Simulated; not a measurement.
Input and output of a self-consistent single point for SiC (P6_3mc, 12 atoms in the cell) (unnamed code).

Level of theory: PBE0, default PAW files made with PBE (plane waves; the unnamed code).

```
CELL_PARAMETERS angstrom
      3.07662     0.00000     0.00000
     -1.53831     2.66443     0.00000
      0.00000     0.00000    15.09808
ATOMIC_POSITIONS crystal
  Si 0.33333 0.66667 0.83299
  Si 0.66667 0.33333 0.33299
  Si 0.66667 0.33333 0.66650
  Si 0.33333 0.66667 0.16650
  Si 0.00000 0.00000 0.49973
  Si 0.00000 0.00000 0.99973
  C  0.00000 0.00000 0.87437
  C  0.00000 0.00000 0.37437
  C  0.33333 0.66667 0.70800
  C  0.66667 0.33333 0.20800
  C  0.66667 0.33333 0.54152
  C  0.33333 0.66667 0.04152
```

Reference input (self-consistent single point, DFT, HSE06, plane waves, default PAW files made with PBE): basis.ecutwfc = 30.9 Ry; kpoints.mp_grid.grid = 7 7 1; hamiltonian.xc = hse06; hamiltonian.pseudopotentials = {kind: paw} (the program's default PAW files); scf.occupations.method = fixed. This run's input differs from it in these lines:

Unnamed-code input:
```diff
@@ -23,3 +23,3 @@
 hamiltonian:
-  xc: hse06
+  xc: pbe0
   pseudopotentials: { kind: paw }
```

Output, abridged:

```
   [... inner SCF lines left out ...]
SCF 1 stopped early in 3 iterations: F = -5322.903266 eV  dr2 = 2.16e-4
Functional: x = 0.75 pbe(κ = 0.804, μ = 0.2195149727645171) + 0.25 exact, c = pbe(β = 0.06672455060314922)
Exchange kernel: α = 0.2500, full range, Wigner–Seitz truncation, v(0) = 11358.7720 eV·Å³, q-mesh 7×7×1, nearest image of the exchange supercell L = 15.10 Å, …
SCF 2 stopped early in 7 iterations: F = -5328.136724 eV  dr2 = 3.87e-6
hybrid outer 1: dexx = +2.386e-2 eV, tail = 2.64e-5 eV
Exchange kernel: α = 0.2500, full range, Wigner–Seitz truncation, v(0) = 11358.7720 eV·Å³, q-mesh 7×7×1, nearest image of the exchange supercell L = 15.10 Å, …
SCF 3 converged in 4 iterations: F = -5328.136620 eV  dr2 = 3.09e-9
hybrid outer 2: dexx = +2.989e-7 eV, tail = 1.22e-8 eV, Δε = 1.18e-3 eV (about 3.14e-5 eV left of the loop's levels), ΔF = 2.27e-3 eV/Å (tail 4.73e-4)
hybrid SCF converged: 2 outer / 11 inner (+3 warm-up), last move |dexx| = 2.99e-7 eV, tail = 1.22e-8 eV
Stability not checked (fock_operator)
Free energy (F): -5328.136620 eV
Frozen-core exchange: fock
Internal energy: -5328.136620 eV  (E = F + TS)
E sigma→0 (E₀):  -5328.136620 eV
Fermi energy:    8.589074 eV
--- Forces (eV/Å), atoms counted from 1 ---
  atom   1  Si    -0.00000000    -0.00000000     0.00873533
  atom   2  Si     0.00000000     0.00000000     0.00873533
  atom   3  Si    -0.00000000    -0.00000000    -0.00314347
  atom   4  Si     0.00000000     0.00000000    -0.00314347
   [... lines left out ...]
  atom  12  C      0.00000000    -0.00000000    -0.00179115
--- Stress (GPa, compression-positive) ---
       -0.853837       0.000000       0.000000
       -0.000000      -0.853837      -0.000000
        0.000000      -0.000000      -1.039136
  P = ⅓ Tr σ = -0.9156 GPa (-9.156 kbar)
  The stress holds the Pulay correction. Without it, at fixed plane waves, as pw.x and ABINIT print it: P = -1.1480 GPa
```

The run converged, with 14 iterations in all over 3 SCF loops. Against the reference run the pressure goes from -0.75 to -0.92 GPa, the largest force moves little (0.010 to 0.009 eV/Å) and the gap on the mesh goes from 3.074 to 3.800 eV.

The starting cell comes from a database of computed structures (which also holds hypothetical and non-ambient phases and stackings), without a prior relaxation at this level. The unnamed code's pressure includes its estimate of the finite-basis (Pulay) stress.

Cost on one core of a shared machine: roughly 2 min.
